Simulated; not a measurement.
We consider TeO₂ (P4₁2₁2, No. 92), described by r²SCAN (plane waves, PAW).

Numerical settings: plane-wave cutoff 500 eV, 8×8×6 k mesh (along the axes of the cell as run), Fermi–Dirac smearing 0.05 eV, scalar-relativistic PAW data made under PBE.

Computed at the level's own relaxed cell.

Predict the equilibrium volume per atom, equilibrium lattice constant a, c axis length and band gap.


* **equilibrium volume per atom**: 15.07 Å³/atom
* **equilibrium lattice constant a**: 4.844 Å
* **c axis length**: 7.708 Å
* **band gap**: 3.44 eV (on the SCF k mesh)

Spin–orbit coupling is not included.
